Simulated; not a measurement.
Structure of liquid or glassy (it is in mid-quench) Si48O94 (periodic cell): The frame is taken from the quench, at a set temperature of 2320 K (mean kinetic temperature of the ramp that ends there 2326 K), run with the CHGNet potential and a short-range wall. O atoms were pushed apart under 1.9 Å during the dynamics, to hinder bonds among them. The volume is set by the preparation, not predicted. It is a model cell: composition and starting density were chosen by hand, and all elements were melted together. Formal charges leave 4 electrons over. Levels lie close to the Fermi energy in this frame, and no moments were tried. The stretch lasted under a few ps.

```
O47Si24
1.0
   12.96718     0.00000     0.00000
    0.00000    12.96718     0.00000
    0.00000     0.00000    12.96718
Si O
48 94
Direct
  0.74273   0.23452   0.10093
  0.48583   0.70429   0.96847
  0.26354   0.18002   0.48719
  0.33863   0.89346   0.90137
  0.14422   0.20647   0.67866
  0.93468   0.55765   0.38243
  0.69286   0.83528   0.96332
  0.03916   0.42706   0.65514
  0.59133   0.40194   0.19741
  0.50971   0.20944   0.53592
  0.01315   0.92812   0.03744
  0.56439   0.98004   0.53274
  0.82034   0.30715   0.94699
  0.42094   0.41998   0.14773
  0.34930   0.44656   0.91528
  0.76485   0.51854   0.92183
  0.78287   0.97804   0.61836
  0.29292   0.75961   0.25603
  0.47978   0.89235   0.30688
  0.79065   0.76176   0.66087
  0.93420   0.96199   0.43195
  0.99133   0.27257   0.15816
  0.55685   0.42591   0.80770
  0.54331   0.54676   0.38234
  0.09115   0.74287   0.89345
  0.43503   0.88428   0.71216
  0.82889   0.39070   0.51436
  0.16649   0.11184   0.05631
  0.79647   0.67034   0.08915
  0.54083   0.18638   0.77645
  0.08046   0.27701   0.37422
  0.58295   0.72400   0.78595
  0.12717   0.50798   0.46665
  0.20364   0.88868   0.73624
  0.12785   0.01212   0.56897
  0.78857   0.01189   0.02656
  0.29944   0.19847   0.88195
  0.89487   0.18586   0.36587
  0.30373   0.64970   0.96892
  0.97882   0.50353   0.17332
  0.94400   0.59785   0.79172
  0.65007   0.73740   0.26649
  0.81389   0.75311   0.40202
  0.04786   0.81231   0.25867
  0.32639   0.97775   0.13864
  0.33152   0.55158   0.31375
  0.77944   0.09603   0.80979
  0.60553   0.42051   0.57920
  0.80222   0.75467   0.99206
  0.27039   0.56286   0.88592
  0.79524   0.72093   0.52570
  0.07127   0.30614   0.69827
  0.72163   0.41078   0.55946
  0.29465   0.85265   0.16427
  0.26010   0.17550   0.99271
  0.87561   0.26931   0.06687
  0.39645   0.20333   0.45372
  0.66720   0.45415   0.86630
  0.63490   0.09909   0.78790
  0.01356   0.58564   0.47127
  0.43742   0.94688   0.83009
  0.16130   0.77358   0.30208
  0.86968   0.05578   0.38553
  0.56930   0.51946   0.50639
  0.29283   0.33641   0.88571
  0.22179   0.24269   0.59565
  0.89875   0.99723   0.08747
  0.09958   0.02250   0.99530
  0.82999   0.21019   0.86613
  0.07670   0.19962   0.09998
  0.03248   0.32332   0.25945
  0.72111   0.80865   0.36735
  0.89706   0.70641   0.71368
  0.25276   0.05538   0.53130
  0.41140   0.97208   0.24554
  0.46965   0.93917   0.60695
  0.50148   0.77894   0.71567
  0.44128   0.46224   0.84343
  0.35057   0.42908   0.26610
  0.12997   0.91715   0.64689
  0.12615   0.49607   0.59928
  0.69544   0.30629   0.18775
  0.69944   0.30062   0.00781
  0.53597   0.47422   0.11829
  0.20916   0.17424   0.80053
  0.17464   0.70558   0.99461
  0.19371   0.23737   0.39880
  0.78876   0.87389   0.69188
  0.17609   0.77959   0.79415
  0.72037   0.57293   0.03629
  0.89894   0.58135   0.11688
  0.92955   0.40671   0.59707
  0.70341   0.91706   0.05449
  0.09187   0.39532   0.43149
  0.05507   0.62678   0.83466
  0.61600   0.63939   0.34425
  0.98736   0.39840   0.10609
  0.22411   0.03733   0.14986
  0.02310   0.85366   0.13820
  0.35900   0.92547   0.01875
  0.01658   0.82471   0.94521
  0.67906   0.68670   0.71065
  0.57216   0.10678   0.49766
  0.42056   0.17486   0.84735
  0.87220   0.93851   0.53788
  0.97504   0.87205   0.35110
  0.05904   0.98565   0.47979
  0.86304   0.45108   0.39921
  0.89903   0.19298   0.23746
  0.83275   0.01208   0.88548
  0.43176   0.60170   0.36506
  0.71386   0.11408   0.06208
  0.73403   0.73927   0.17372
  0.59617   0.44857   0.32917
  0.57419   0.45653   0.68780
  0.36756   0.79726   0.34814
  0.52358   0.94355   0.41023
  0.64646   0.81593   0.85930
  0.55618   0.79981   0.24412
  0.51247   0.63990   0.85183
  0.35354   0.44349   0.04793
  0.30140   0.86185   0.66421
  0.24301   0.93972   0.84537
  0.01364   0.17551   0.41475
  0.21977   0.55080   0.38888
  0.80578   0.08972   0.69580
  0.01010   0.54570   0.28643
  0.85031   0.63998   0.32169
  0.99622   0.49030   0.75600
  0.59169   0.29528   0.82107
  0.67231   0.96992   0.55948
  0.46606   0.18629   0.65998
  0.08002   0.10277   0.65304
  0.30435   0.64672   0.22334
  0.81860   0.25866   0.45099
  0.85264   0.42392   0.91033
  0.47462   0.31323   0.18994
  0.37422   0.76373   0.90658
  0.56115   0.31578   0.51033
  0.40230   0.64888   0.03987
  0.58346   0.76959   0.03329
  0.84844   0.60441   0.87151
```

Method: PBE, scalar-relativistic without spin-orbit coupling (plane waves to 420 eV, PAW). Sampling: the zone centre alone; Fermi-Dirac width 0.1 eV; no spin polarisation. One k-point is coarse where levels lie close to the Fermi energy, as here: forces can move by some tenths of an eV/Å on a denser mesh.

Problem. What static pressure (without the ions' kinetic part) does the frame have on this sampling and cutoff?

Solution. -2.86 GPa

Problem. Give the DFT forces beside those of the CHGNet potential, and the mean absolute difference of the components.

Solution. 
```tsv
atom	Fx	Fy	Fz	Fx CHGNet	Fy CHGNet	Fz CHGNet
Si1	0.84	-1.17	0.58	0.73	-0.39	-0.05
Si2	3.78	2.73	-0.58	3.35	2.70	-0.91
Si3	3.56	0.15	1.47	3.84	0.28	1.57
Si4	3.87	0.63	1.27	3.73	0.34	1.03
Si5	-0.30	-0.15	4.91	-0.20	-0.19	5.20
Si6	-3.95	0.59	-0.71	-3.84	-0.20	-0.28
Si7	1.22	-4.71	6.41	1.22	-4.92	6.72
Si8	-0.96	-1.91	2.14	-1.16	-2.11	2.67
Si9	2.48	-5.90	4.84	1.65	-5.96	4.19
Si10	-4.47	-3.54	-0.66	-4.44	-3.69	-0.69
Si11	-0.51	-0.02	-0.48	-0.49	0.25	-0.88
Si12	-9.75	2.98	-5.58	-9.84	3.06	-5.33
Si13	-1.26	-0.63	0.25	-1.59	-0.51	0.53
Si14	-1.58	-1.92	2.00	-1.62	-2.06	1.69
Si15	-6.25	-1.96	1.98	-6.34	-2.11	1.88
Si16	0.12	0.54	0.68	-0.17	0.50	0.51
Si17	1.49	0.28	0.34	0.85	0.65	0.78
Si18	-2.91	7.28	0.95	-1.75	6.98	0.27
Si19	-2.05	-4.14	1.71	-1.97	-4.09	1.78
Si20	0.80	-9.60	-1.85	0.50	-9.48	-1.24
Si21	3.08	0.02	0.16	3.26	1.19	0.73
Si22	-3.14	-1.33	-2.59	-3.02	-1.41	-2.43
Si23	2.63	-2.49	0.94	2.55	-2.53	1.04
Si24	2.08	0.43	2.62	1.96	0.43	3.04
Si25	4.07	-2.99	-1.60	4.34	-3.42	-1.90
Si26	-3.43	0.24	-0.56	-3.60	0.39	-0.43
Si27	5.67	-2.62	-4.17	5.62	-2.68	-3.74
Si28	-1.10	0.99	0.75	-0.75	1.49	0.92
Si29	0.13	-1.98	-1.75	-0.22	-2.51	-2.20
Si30	-3.43	-0.17	0.53	-3.56	0.09	0.44
Si31	0.06	2.66	0.06	-0.35	2.42	-0.07
Si32	3.41	-0.06	-0.97	3.10	-0.28	-0.54
Si33	-1.26	1.23	1.08	-1.06	0.93	1.20
Si34	1.74	-3.65	1.33	2.05	-3.51	1.57
Si35	3.17	3.16	2.64	3.61	3.28	3.07
Si36	0.06	0.87	-0.21	-0.35	0.41	-0.23
Si37	1.98	4.25	-4.38	2.13	4.72	-4.74
Si38	-2.04	-1.77	1.42	-1.78	-1.43	1.47
Si39	-7.43	3.37	-2.01	-6.70	3.18	-2.06
Si40	-0.11	0.87	-1.51	-0.81	0.47	-1.18
Si41	-0.80	2.30	-1.94	-0.63	2.13	-1.90
Si42	4.39	-2.09	4.76	4.03	-2.78	4.50
Si43	6.49	-4.74	2.77	4.06	-4.67	2.47
Si44	-0.01	-1.05	0.62	0.57	0.51	0.30
Si45	3.74	-7.35	0.98	3.79	-7.71	1.01
Si46	-3.50	-0.58	-0.83	-3.36	-0.68	-0.92
Si47	-2.59	3.56	4.64	-2.58	3.78	4.91
Si48	-3.59	0.52	-5.68	-3.69	0.36	-5.63
O49	-1.17	0.99	0.09	-0.97	1.21	-0.01
O50	2.78	-2.84	1.42	2.90	-2.91	1.33
O51	-0.03	0.84	2.83	0.45	1.12	1.67
O52	-0.45	1.81	-0.26	-0.50	2.05	-0.43
O53	2.29	0.08	1.32	2.42	0.12	1.15
O54	-0.87	-1.91	1.20	-1.02	-2.13	1.61
O55	-2.01	-2.56	3.96	-2.38	-2.98	4.47
O56	-1.54	-1.31	-0.83	-1.99	-1.66	-0.66
O57	-1.92	-0.18	2.62	-2.09	-0.23	2.70
O58	-0.36	2.58	0.30	-0.29	2.96	0.43
O59	0.91	0.60	0.70	1.12	0.49	0.86
O60	2.36	-0.35	0.57	2.02	-0.12	0.34
O61	-0.63	-2.32	-1.90	-0.69	-2.44	-1.91
O62	0.74	0.47	-1.03	-0.41	0.37	-1.17
O63	-0.51	2.10	-0.87	-0.36	1.51	-0.96
O64	-1.01	0.17	-0.69	-1.12	0.34	-0.89
O65	0.82	0.41	0.29	0.86	0.52	0.36
O66	2.81	0.22	-3.23	2.91	0.02	-3.33
O67	1.04	-0.91	-2.21	1.11	-0.96	-2.11
O68	-1.31	-1.26	0.71	-1.55	-1.57	0.82
O69	-0.81	-0.52	-0.93	-0.92	-0.66	-0.92
O70	1.53	-1.20	-0.32	1.52	-1.29	-0.38
O71	3.37	-0.19	5.34	3.13	-0.25	5.20
O72	-6.66	2.15	-4.68	-4.54	1.83	-4.00
O73	-0.32	-1.36	0.05	-0.07	-1.52	0.03
O74	-2.53	0.79	-0.82	-2.92	0.84	-0.93
O75	-0.29	2.64	-2.82	-0.39	2.64	-3.27
O76	2.13	1.46	-0.68	2.24	1.44	-0.77
O77	-1.33	1.04	-0.86	-1.37	1.11	-0.88
O78	4.42	-0.18	-1.83	4.49	0.04	-1.70
O79	0.12	3.92	-1.37	-0.05	4.48	-1.16
O80	-2.18	0.22	-0.27	-2.61	0.40	-0.36
O81	1.38	0.05	-1.81	1.43	0.10	-2.07
O82	-2.19	2.18	2.92	-1.95	1.99	3.36
O83	1.82	1.33	-4.03	2.41	1.23	-4.33
O84	-0.77	2.93	-1.14	-0.39	2.49	-0.40
O85	-1.23	0.02	-2.57	-1.39	-0.11	-2.71
O86	2.42	-0.49	-1.34	2.13	-0.35	-1.13
O87	1.98	-1.44	-0.67	2.08	-1.59	-0.71
O88	-0.90	4.89	1.32	-0.88	4.97	1.13
O89	-2.83	-0.87	1.44	-3.08	-0.92	1.64
O90	1.24	-0.36	-1.64	1.61	-0.31	-1.68
O91	-1.11	1.94	-0.39	-1.00	2.18	-0.14
O92	-2.76	-0.68	-2.37	-2.73	-0.60	-2.54
O93	1.04	2.74	-0.87	1.38	3.16	-1.41
O94	-0.78	-2.19	-0.73	-0.96	-2.04	-0.77
O95	0.98	4.82	3.16	1.00	5.51	3.38
O96	1.56	1.91	-1.87	1.92	2.17	-1.91
O97	0.57	0.52	0.42	0.85	1.21	0.62
O98	-2.68	3.89	-0.73	-2.68	4.04	-1.04
O99	1.14	0.57	0.89	1.13	-0.15	2.03
O100	0.08	2.62	0.49	0.00	3.11	0.98
O101	-1.03	2.92	0.93	-1.00	3.07	1.05
O102	1.05	1.26	-0.19	1.40	1.52	-0.41
O103	-0.60	0.19	1.25	-0.61	0.45	1.48
O104	0.84	-0.28	0.29	0.89	-0.36	0.43
O105	-0.64	0.55	1.02	-0.39	0.09	0.59
O106	-0.18	0.25	-0.75	-0.60	-0.99	-1.01
O107	-3.96	-0.61	-3.79	-4.35	-0.92	-4.20
O108	-0.18	0.23	2.37	-0.13	0.37	2.24
O109	0.17	0.99	-0.02	0.25	1.11	-0.01
O110	-1.91	-0.69	2.73	-2.06	-0.65	2.87
O111	-0.09	-1.57	0.76	-0.10	-1.77	0.76
O112	1.92	-0.66	0.52	2.24	-0.73	0.65
O113	0.04	-1.45	0.57	0.35	-1.49	0.91
O114	-0.34	-2.48	-4.39	-0.30	-2.35	-4.52
O115	-1.33	0.09	2.66	-1.23	0.03	2.63
O116	2.48	1.70	-0.62	2.18	1.59	-0.43
O117	1.08	-0.74	1.20	1.05	-1.02	0.79
O118	-2.08	-0.58	-5.30	-2.11	-0.52	-5.22
O119	-5.65	5.37	-0.34	-5.60	5.66	-0.11
O120	1.56	1.36	2.29	1.71	1.49	2.48
O121	-0.58	0.26	-2.02	-0.36	0.48	-1.87
O122	4.89	0.42	1.89	5.42	0.43	1.95
O123	-1.90	2.21	-0.19	-1.85	2.03	-0.37
O124	-0.06	2.93	-0.74	-0.15	3.15	-0.91
O125	1.02	-0.39	0.66	1.12	-0.22	0.52
O126	1.01	-3.11	-6.22	1.23	-3.48	-6.71
O127	1.67	-1.71	-2.61	1.92	-1.62	-3.14
O128	-0.18	1.49	3.49	0.11	2.07	3.46
O129	-1.12	-1.42	-1.43	-1.46	-1.48	-1.65
O130	-2.10	0.90	-1.53	-2.41	0.70	-1.76
O131	8.62	-1.78	3.04	8.82	-1.82	3.06
O132	3.14	0.89	0.32	3.32	0.99	0.14
O133	0.46	-0.37	-1.25	0.41	-0.58	-1.38
O134	0.44	-5.41	-0.12	0.18	-5.18	0.01
O135	1.74	0.86	-0.43	1.86	0.95	-0.63
O136	-0.68	-1.72	1.23	-0.53	-1.79	1.41
O137	2.32	1.36	-0.69	2.70	1.12	-0.86
O138	-0.72	0.06	0.16	-0.54	0.04	0.21
O139	1.00	2.43	1.94	1.00	2.42	2.10
O140	1.11	-1.85	2.38	0.78	-1.89	2.31
O141	-2.11	-1.47	-2.56	-2.18	-1.47	-2.98
O142	-1.88	-1.36	0.42	-1.85	-1.52	0.49
```
(forces in eV/Å)
Mean absolute difference 0.237 eV/Å against an r.m.s. DFT component of 2.39 eV/Å.
